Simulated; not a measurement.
YGe (Cmcm): band-structure transport figures

Data:

```xyz
4
Lattice="2.1435 -5.3809 0.0000 2.1435 5.3809 0.0000 0.0000 0.0000 3.9734" Properties=species:S:1:pos:R:3 pbc="T T T"
Y      2.1435     3.8912     0.9933
Y      2.1435    -3.8912     2.9800
Ge     2.1435     0.9150     0.9933
Ge     2.1435    -0.9150     2.9800
```

These are PBE, rigid bands (plane waves, PAW, scalar-relativistic) values and carry that method's errors. Condition of this run: functional PBE, cell relaxed with it. Cell: cell and atoms relaxed with PBE.

```yaml
density of states at the Fermi level: 2.00 states/(eV·cell), both spins
bare Sommerfeld coefficient: 1.18 mJ/(mol of atoms·K²)
drude_plasma_energy: 1.98 (x), 2.9 (y), 5.4 (z) eV
root-mean-square Fermi velocity: 4.9e5 m/s
resistivity times τ: 125 (x), 58 (y), 16.7 (z) ×10⁻²² Ω·m·s
```

A metal at this level (no band gap); rigid bands, thermally averaged at 300 K, both spins. Spin-orbit coupling is left out. τ is one relaxation time for all states.

Computed structure with no diffraction record at hand here (it may be known, metastable or hypothetical): YGe (Cmcm).
